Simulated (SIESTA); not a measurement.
A self-consistent single point of RbMnCuS₂ (Imm2, 5 atoms in the cell) with SIESTA.

Method of the run: SIESTA 5.4.2 with LDA PW92, numerical atomic orbitals TZDP, PseudoDojo LDA standard norm-conserving potentials (rewritten from UPF to PSML).

The change in words: lattice scaled by 0.98; PAO.BasisSize: DZP → TZDP. Reference geometry:
```
RbMnCuS2
1.0
   -1.99133     1.99133     6.82702
    1.99133    -1.99133     6.82702
    1.99133     1.99133    -6.82702
Rb Mn Cu S
1 1 1 2
Direct
  0.00366   0.00366   0.00000
  0.25000   0.75000   0.50000
  0.75000   0.25000   0.50000
  0.64997   0.64997   0.00000
  0.35003   0.35003   0.00000
```
Moments meant for the start (each program seeds them in its own way; μB, in the order of the atoms Rb Mn Cu S S): 0.0 4.0 0.0 0.0 0.0.

Reference input (self-consistent single point, DFT, LDA PW92, numerical atomic orbitals DZP, PseudoDojo LDA standard norm-conserving potentials (rewritten from UPF to PSML)): XC.functional = LDA; XC.authors = PW92; potentials = PseudoDojo LDA standard; PAO.BasisSize = DZP; PAO.EnergyShift = 0.01 Ry; MeshCutoff = 350 Ry; kgrid.MonkhorstPack = 3 3 3; OccupationFunction = FD; ElectronicTemperature = 0.05 eV; Spin = polarized; DM.InitSpin = [1 +0.00, 2 +4.00, 3 +0.00, 4 +0.00, 5 +0.00]; MaxSCFIterations = 150. This run's input differs from it in these lines:

```diff
@@ -12,7 +12,7 @@
 %endblock ChemicalSpeciesLabel
-LatticeConstant              7.385049 Ang
+LatticeConstant              7.237348 Ang
 %block LatticeVectors
-    -0.269643167    0.269643167    0.924437739
-     0.269643167   -0.269643167    0.924437739
-     0.269643167    0.269643167   -0.924437739
+    -0.269643107    0.269643107    0.924437791
+     0.269643107   -0.269643107    0.924437791
+     0.269643107    0.269643107   -0.924437791
 %endblock LatticeVectors
@@ -20,7 +20,7 @@
 %block AtomicCoordinatesAndAtomicSpecies
-    -0.000000000    0.000000000    0.050001080  1
-     1.991328000    0.000000000    3.413509000  2
-     0.000000000    1.991328000    3.413509000  3
-     0.000000000   -0.000000000    8.874713779  4
-    -0.000000000    0.000000000    4.779322221  4
+     0.000000000   -0.000000000    0.049001061  1
+     1.951501000    0.000000000    3.345239000  2
+     0.000000000    1.951501000    3.345239000  3
+    -0.000000000    0.000000000    8.697219971  4
+    -0.000000000    0.000000000    4.683736029  4
 %endblock AtomicCoordinatesAndAtomicSpecies
@@ -29,3 +29,3 @@
 XC.authors                   PW92
-PAO.BasisSize                DZP
+PAO.BasisSize                TZDP
 PAO.EnergyShift              0.01 Ry
```

Log, with long lists cut:

```
reinit: Reading from file input.fdf

reinit: System Name: RbMnCuS2
reinit: System Label: RbMnCuS2

NOTE on units for spin output:
{S} is the spin magnetic moment, in units of the Bohr magneton,
assuming a g-factor for the electron spin of exactly 2.
The spin magnetic moment is then numerically equal to the charge inbalance,
in units of electrons, between the spin-up and -down channels.

Stopping Program from Node:    0
Stopping Program from Node:    0
```

The program stopped before any SCF iteration, while generating the basis. For the polarization orbital of S 3p it reported: "Split-norm parameter is too small, (degenerate 2nd zeta): 0.150000". The cause is the change to TZDP, which asks for a second polarization zeta, and not the smaller lattice. 

The starting cell comes from a database of computed structures (which also holds hypothetical and non-ambient phases and stackings), without a prior relaxation at this level. Its lattice was rescaled by up to half a per cent. One atom was moved a little off its site on purpose. For this run, on top of that: lattice scaled by 0.98.
